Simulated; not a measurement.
Consider the formation energy of Bi2C(NO)2 (I4/mmm) from the elements. Reaction: C (graphite) + 2 Bi (R-3m) + O2 (gas) + N2 (gas) → Bi2C(NO)2 (I4/mmm). A negative value means that the right-hand side lies lower. The value is per atom of the solid.

Bi2C(NO)2 (I4/mmm), 7 atoms in the cell; this is a structure built by hand that this text hasn't matched to a measured one, k-point mesh 10×10×10 on the run's own vectors.
```
CELL_PARAMETERS angstrom
      0.00000    -3.76643     0.00000
      3.76643     0.00000     0.00000
     -1.88322     1.88322     7.32791
ATOMIC_POSITIONS crystal
  C  0.00000 0.00000 0.00000
  N  0.08454 0.08454 0.16908
  N  0.91546 0.91546 0.83092
  Bi 0.66063 0.66063 0.32126
  Bi 0.33937 0.33937 0.67874
  O  0.75000 0.25000 0.50000
  O  0.25000 0.75000 0.50000
```

C (graphite, P6₃/mmc), 4 atoms in the cell, k-point mesh 18×18×6 on the run's own vectors. Conventional cell: a = b = 2.465 Å, c = 6.742 Å, α = β = 90.00°, γ = 120.00°.

Bi (R-3m), 2 atoms in the cell, k-point mesh 16×16×16 on the run's own vectors. Conventional cell: a = 4.532 Å, b = 4.532 Å, c = 11.653 Å, α = 90.00°, β = 90.00°, γ = 120.00°.

An isolated O2 molecule (triplet) in a box of 11 × 11 × 13 Å.

An isolated N2 molecule (singlet) in a box of 11 × 11 × 13 Å.

All numbers come from an electronic-structure code, plane waves with PAW, the program's default PAW set, cutoff 420 eV, 500 eV for r2SCAN. The structures are at rest with PBE+D3(BJ); other levels are single points on them. HSE06 runs on coarser k-point meshes, mended by the PBE difference between the two meshes. Some cells are metallic or hold partly filled levels, where a hybrid on a coarse mesh is less sure. Neutral cells; Fermi-Dirac smearing of at most 0.10 eV in the solids, energies taken to zero width. The lattices are those relaxed with PBE+D3(BJ), so at other levels the solids can be strained, which adds to the spread. A dispersion term (D3(BJ), or D4 for r2SCAN) was computed beside these levels and is taken off wherever the name lacks it. No zero-point or thermal terms. The structures are the rest points that the relaxations reached, not proven lowest. Spin-orbit coupling is left out.

**Question.** What value does PBE give?

**Answer.** -0.47 eV/atom, for C (graphite) + 2 Bi (R-3m) + O2 (gas) + N2 (gas) → Bi2C(NO)2 (I4/mmm).

**Question.** What do the other levels give, and how wide is the spread?

**Answer.** 
```tsv
Level	value (eV/atom)	less PBE
PBE+D3(BJ)	-0.55	-0.08
r2SCAN+D4	-0.61	-0.14
HSE06	-0.41	0.06
```

The levels shown span 0.20 eV/atom, from r2SCAN+D4 (-0.61) to HSE06 (-0.41).
